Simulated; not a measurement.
Electronic density of states of amorphous Zn30O12N12, density 5.47 g/cm³, on a 2×2×2 Γ-centred mesh with a Gaussian width of 0.1 eV; energies count from the Fermi level. Cell and mesh are small, so fine structure isn't converged. Level of theory: PBE, scalar-relativistic without spin-orbit coupling (plane waves to 420 eV, PAW). Sampling: a 2×2×2 Γ-centred mesh; Fermi-Dirac width 0.02 eV; no spin polarisation. The levels at the Fermi energy are partly filled. The empty stretch just above the Fermi level is an artefact of the mesh, not a gap: the lowest conduction band comes down to the Fermi level at Γ and disperses across that whole stretch, where the mesh has no point to sample it. A closed spacing in one fast-quenched cell at PBE doesn't show the material to be a metal.

Preparation: random packing, a CHGNet melt and quench, and a DFT relaxation. O and N atoms were pushed apart under 1.9 Å during the dynamics, to hinder bonds among them. The hot cell started wider than the set density and was brought back towards it in steps. It is the lowest in DFT energy of 2 quenches. It is a model cell: composition and starting density were chosen by hand, and all elements were melted together. No dispersion term was used. Its density started from a set value of 6.01 and ended at 5.47 g/cm³. Cooling (nominally 230 K/ps over its main leg) ran many orders faster than in experiment, which tends to leave more defects and strain. A cell of this size samples the disorder only roughly. The volume was free in the relaxation, at fixed shape. Stress components on the final sampling reach 2.9 GPa.

(E - EF (eV), states/(eV atom)): (-12.00, 0.00); (-11.90, 0.00); (-11.80, 0.00); (-11.70, 0.00); (-11.60, 0.00); (-11.50, 0.00); (-11.40, 0.00); (-11.30, 0.00); (-11.20, 0.00); (-11.10, 0.00); (-11.00, 0.00); (-10.90, 0.00); (-10.80, 0.00); (-10.70, 0.00); (-10.60, 0.00); (-10.50, 0.00); (-10.40, 0.00); (-10.30, 0.00); (-10.20, 0.00); (-10.10, 0.00); (-10.00, 0.00); (-9.90, 0.00); (-9.80, 0.00); (-9.70, 0.00); (-9.60, 0.00); (-9.50, 0.00); (-9.40, 0.00); (-9.30, 0.00); (-9.20, 0.00); (-9.10, 0.00); (-9.00, 0.00); (-8.90, 0.00); (-8.80, 0.00); (-8.70, 0.00); (-8.60, 0.00); (-8.50, 0.00); (-8.40, 0.00); (-8.30, 0.00); (-8.20, 0.00); (-8.10, 0.00); (-8.00, 0.00); (-7.90, 0.00); (-7.80, 0.00); (-7.70, 0.00); (-7.60, 0.00); (-7.50, 0.00); (-7.40, 0.04); (-7.30, 0.22); (-7.20, 0.42); (-7.10, 0.59); (-7.00, 0.91); (-6.90, 1.32); (-6.80, 1.60); (-6.70, 1.74); (-6.60, 2.05); (-6.50, 2.41); (-6.40, 2.66); (-6.30, 2.86); (-6.20, 3.05); (-6.10, 3.21); (-6.00, 3.42); (-5.90, 3.78); (-5.80, 4.14); (-5.70, 4.41); (-5.60, 4.26); (-5.50, 3.66); (-5.40, 3.05); (-5.30, 2.41); (-5.20, 1.69); (-5.10, 1.02); (-5.00, 0.48); (-4.90, 0.17); (-4.80, 0.18); (-4.70, 0.34); (-4.60, 0.50); (-4.50, 0.57); (-4.40, 0.62); (-4.30, 0.64); (-4.20, 0.53); (-4.10, 0.54); (-4.00, 0.59); (-3.90, 0.57); (-3.80, 0.54); (-3.70, 0.54); (-3.60, 0.54); (-3.50, 0.53); (-3.40, 0.52); (-3.30, 0.53); (-3.20, 0.53); (-3.10, 0.57); (-3.00, 0.50); (-2.90, 0.51); (-2.80, 0.55); (-2.70, 0.56); (-2.60, 0.61); (-2.50, 0.62); (-2.40, 0.64); (-2.30, 0.62); (-2.20, 0.62); (-2.10, 0.64); (-2.00, 0.64); (-1.90, 0.62); (-1.80, 0.65); (-1.70, 0.64); (-1.60, 0.67); (-1.50, 0.71); (-1.40, 0.73); (-1.30, 0.68); (-1.20, 0.64); (-1.10, 0.63); (-1.00, 0.68); (-0.90, 0.67); (-0.80, 0.58); (-0.70, 0.54); (-0.60, 0.45); (-0.50, 0.37); (-0.40, 0.40); (-0.30, 0.41); (-0.20, 0.35); (-0.10, 0.23); (0.00, 0.12); (0.10, 0.03); (0.20, 0.00); (0.30, 0.00); (0.40, 0.00); (0.50, 0.00); (0.60, 0.00); (0.70, 0.00); (0.80, 0.00); (0.90, 0.00); (1.00, 0.00); (1.10, 0.00); (1.20, 0.01); (1.30, 0.06); (1.40, 0.10); (1.50, 0.07); (1.60, 0.03); (1.70, 0.01); (1.80, 0.03); (1.90, 0.08); (2.00, 0.13); (2.10, 0.14); (2.20, 0.12); (2.30, 0.13); (2.40, 0.12); (2.50, 0.11); (2.60, 0.12); (2.70, 0.21); (2.80, 0.21); (2.90, 0.21); (3.00, 0.26); (3.10, 0.30); (3.20, 0.29); (3.30, 0.28); (3.40, 0.34); (3.50, 0.36); (3.60, 0.32); (3.70, 0.40); (3.80, 0.33); (3.90, 0.27); (4.00, 0.29); (4.10, 0.30); (4.20, 0.28); (4.30, 0.30); (4.40, 0.32); (4.50, 0.30); (4.60, 0.34); (4.70, 0.31); (4.80, 0.30); (4.90, 0.32); (5.00, 0.34); (5.10, 0.44); (5.20, 0.39); (5.30, 0.30); (5.40, 0.32); (5.50, 0.35); (5.60, 0.33); (5.70, 0.35); (5.80, 0.36); (5.90, 0.32); (6.00, 0.28); (6.10, 0.35); (6.20, 0.36); (6.30, 0.35); (6.40, 0.38); (6.50, 0.36); (6.60, 0.32)
